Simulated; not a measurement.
Take TiCo2 in the cubic Laves (MgCu2 type) structure (space group Fd-3m, No. 227; a = 6.5532 Å; non-magnetic) as the base.

The values are results of plane-wave PAW DFT at the PBEsol level (unnamed code 420 eV), without spin-orbit coupling, not measurements.

For the base:

The lattice parameter a is 6.553 Å and the band gap comes out as zero.

One thing is altered: a negative pressure, −2 GPa.

Predict the new lattice parameter a.

The lattice parameter a rises by 0.019 Å to 6.572 Å.

What happens to the band gap?

The band gap is still zero.

Load acts through the strain it causes; cell and atoms are relaxed under it. Whether these cells are dynamically stable was not tested. Seeded moments were not kept for the base. All final runs are without spin polarisation.
